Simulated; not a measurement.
Start from MgAu in the CsCl type structure (space group Pm-3m, No. 221; relaxed with 0.1 eV smearing).

```
MgAu
1.0
    3.25840     0.00000     0.00000
    0.00000     3.25840     0.00000
    0.00000     0.00000     3.25840
Mg Au
1 1
Direct
  0.50000   0.50000   0.50000
  0.00000   0.00000   0.00000
```

Cartesian axes are those of the cell as printed.

Calculations: PBEsol (PAW, no spin-orbit coupling).

One thing is altered: uniaxial strain ε_yy = −2.22 %, all other strain components held at zero, atoms relaxed at fixed cell.

Stress of the strained cell less that of the base (GPa, compression positive):
```
    2.0     0.0     0.0
    0.0     2.6     0.0
    0.0     0.0     2.0
```

Which secant stiffness values (nonlinear terms included at this strain) does this give?

−Δσ_ii/ε with ε = -0.0222: C22 ≈ 119 GPa, C12 ≈ 89 GPa and C23 ≈ 89 GPa.

Whether these cells are dynamically stable was not tested.
